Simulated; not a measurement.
**Si/GaP (001) superlattice on Si, mixed-cation interfaces in a 2x1 pattern**

A (001) superlattice of 6 double layers of Si and 6 of GaP (both in the zinc blende type), in-plane lattice that of Si; at each interface one plane holds the two cations half and half, in a 2x1 pattern; the cell holds Ga12Si24P12. The two interfaces are not alike: at one, each P beside the mixed plane binds one Ga and one Si of that plane, at the other two Ga or two Si. Their dipoles can therefore differ and leave a field in the layers, which can pull the superlattice's gap below that of bulk Si. Offsets are the edge of GaP less that of Si, with one value for the pair of interfaces, not for each.

Values marked by level come from PBE (plane waves to 420 eV, PAW); r2SCAN (plane waves to 500 eV, PAW). Geometries and values that name no level are of the first. Scalar-relativistic, without spin–orbit coupling; PBE gaps are too small against experiment. Its k-point mesh 3×6×1, Fermi–Dirac width 0.01 eV.

```
Item                                                                                   Result
----------------------------------------------------------------------  ---------------------
period                                                                                32.96 Å
in-plane lattice vector                                                               7.738 Å
strain of bulk GaP held on this lattice, in plane and along the normal  -0.63 %, then +0.53 %
PBE gap of the superlattice over the mesh and listed points off it                    0.06 eV
r2SCAN gap of the superlattice over the mesh and listed points off it                 0.21 eV
valence offset (r2SCAN)                                                              -0.68 eV
conduction offset (r2SCAN)                                                           +0.36 eV
alignment (r2SCAN)                                                        type I (straddling)
```

```xyz
48
Lattice="7.7381 0.0000 0.0000 0.0000 3.8690 0.0000 0.0000 0.0000 32.9626" Properties=species:S:1:pos:R:3 pbc="T T T"
Ga     0.0000     0.0000    32.9317
Si     3.8690     0.0000     0.0526
Si     1.9389     0.0000     1.3662
Si     5.7991     0.0000     1.3662
Si     1.9744     1.9345     2.7270
Si     5.7637     1.9345     2.7270
Si     0.0000     1.9345     4.0531
Si     3.8690     1.9345     4.1323
Si     0.0000     0.0000     5.4270
Si     3.8690     0.0000     5.4884
Si     1.9168     0.0000     6.8232
Si     5.8213     0.0000     6.8232
Si     1.9172     1.9345     8.1889
Si     5.8209     1.9345     8.1889
Si     0.0000     1.9345     9.5802
Si     3.8690     1.9345     9.5286
Si     0.0000     0.0000    10.9509
Si     3.8690     0.0000    10.8896
Si     1.9643     0.0000    12.2849
Si     5.7738     0.0000    12.2849
Si     1.9358     1.9345    13.6513
Si     5.8023     1.9345    13.6513
Si     0.0000     1.9345    14.9769
Si     3.8690     1.9345    15.0440
Ga     0.0000     0.0000    16.3152
Si     3.8690     0.0000    16.4279
P      1.9779     0.0000    17.7495
P      5.7602     0.0000    17.7495
Ga     1.9842     1.9345    19.1399
Ga     5.7539     1.9345    19.1399
P      0.0000     1.9345    20.4693
P      3.8690     1.9345    20.5732
Ga     0.0000     0.0000    21.8688
Ga     3.8690     0.0000    21.9439
P      1.9130     0.0000    23.2880
P      5.8251     0.0000    23.2880
Ga     1.9171     1.9345    24.6720
Ga     5.8210     1.9345    24.6720
P      0.0000     1.9345    26.0797
P      3.8690     1.9345    26.0283
Ga     0.0000     0.0000    27.4678
Ga     3.8690     0.0000    27.4081
P      1.9646     0.0000    28.8209
P      5.7735     0.0000    28.8209
Ga     1.9188     1.9345    30.2035
Ga     5.8193     1.9345    30.2035
P      0.0000     1.9345    31.5491
P      3.8690     1.9345    31.6422
```
